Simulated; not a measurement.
Starting structure for F on the 1x1 (10-10) surface of wurtzite ZnO (cut with top plane O + Zn), one in a 2x1 cell, started at the site 'over O at depth 0.9 Å'.

```
CELL_PARAMETERS angstrom
      6.55898     0.00000     0.00000
      0.00000     5.29379     0.00000
      0.00000     0.00000    28.50000
ATOMIC_POSITIONS crystal
  O  0.25000 0.37743 0.33452
  O  0.75000 0.37743 0.33452
  Zn 0.25000 0.03125 0.34633
  Zn 0.75000 0.03125 0.34633
  O  0.00000 0.87215 0.36753
  O  0.50000 0.87215 0.36753
  Zn 0.00000 0.49479 0.36289
  Zn 0.50000 0.49479 0.36289
  O  0.00000 0.37176 0.43285
  O  0.50000 0.37176 0.43285
  Zn 0.00000 0.99599 0.43628
  Zn 0.50000 0.99599 0.43628
  O  0.25000 0.87015 0.46746
  O  0.75000 0.87015 0.46746
  Zn 0.25000 0.49048 0.46515
  Zn 0.75000 0.49048 0.46515
  O  0.25000 0.37015 0.53254
  O  0.75000 0.37015 0.53254
  Zn 0.25000 0.99048 0.53485
  Zn 0.75000 0.99048 0.53485
  O  0.00000 0.87176 0.56715
  O  0.50000 0.87176 0.56715
  Zn 0.00000 0.49599 0.56372
  Zn 0.50000 0.49599 0.56372
  O  0.00000 0.37215 0.63247
  O  0.50000 0.37215 0.63247
  Zn 0.00000 0.99479 0.63711
  Zn 0.50000 0.99479 0.63711
  O  0.25000 0.87743 0.66548
  O  0.75000 0.87743 0.66548
  Zn 0.25000 0.53125 0.65367
  Zn 0.75000 0.53125 0.65367
  F  0.50000 0.37215 0.68162
```

Level of theory: PBE (plane waves to 420 eV, PAW).

Model: 33-atom slab, 9.4 Å thick at the start under the adsorbate (thin: gaps and levels are the slab's own), 3x4x1 mesh, Fermi-Dirac 0.01 eV, dipole correction, 16 atoms held, the rest relaxed; held to the start's symmetry, so lower structures may exist; spin-polarised, no spin-orbit, no U, no dispersion correction. Held atoms (counted from 1): 1, 2, 3, 4, 5, 6, 7, 8, 9, 10, 11, 12, 13, 14, 15, 16.

**Question.** Which atoms move most when this structure relaxes, how far, and what energy is gained?

**Answer.** the energy falls by 5.53 eV. At the end it is bonded to 2 Zn. In PBE it is, or lies within 0.03 eV of, the lowest of the starts that converged. Moves over a fifth of the largest (Å, atoms counted from 1):

```csv
atom,Δx,Δy,Δz
F33,0.00,0.36,0.88
Zn31,0.16,-0.23,0.33
Zn32,-0.16,-0.23,0.33
O26,0.00,-0.13,-0.23
O29,0.01,-0.15,-0.19
O30,-0.01,-0.15,-0.19
Zn23,0.00,-0.03,0.20
O25,0.00,-0.04,0.20
```

Path of the relaxation:

```csv
step,E − E_final (eV)
1,5.530
2,2.631
3,1.198
4,0.649
6,0.049
7,0.003
8,0.000
9,0.000
```
